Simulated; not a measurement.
Base system: AlAs in the zinc blende structure (space group F-43m, No. 216).

```xyz
2
Lattice="0.0000 2.8383 2.8383 2.8383 0.0000 2.8383 2.8383 2.8383 0.0000" Properties=species:S:1:pos:R:3 pbc="T T T"
As     4.2574     4.2574     4.2574
Al     0.0000     0.0000     0.0000
```

Cartesian axes are those of the cell as printed.

Level of theory: plane-wave PAW DFT at the r2SCAN level (unnamed code 500 eV), without spin-orbit coupling, earlier PAW set.

Modification: tensor shear ε_xy = +1.77 % (engineering shear γ = 0.0354), atoms relaxed at fixed cell.

**Question.** Predict the stress tensor and what it implies for the stiffness.

**Answer.** Stress of the strained cell less that of the base (GPa, compression positive):
```
   0.05   -2.07    0.00
  -2.07    0.05    0.00
   0.00    0.00   -0.02
```

Then −Δσ/γ with γ = 2ε = 0.0354 gives secant stiffness values (nonlinear terms included at this strain): C66 ≈ 58 GPa.

As a check, the harmonic strain energy −½ V₀ Δσ:ε is 5.2 meV/atom; the computed energy rise is 5.2 meV/atom.

No phonon test of stability was made.
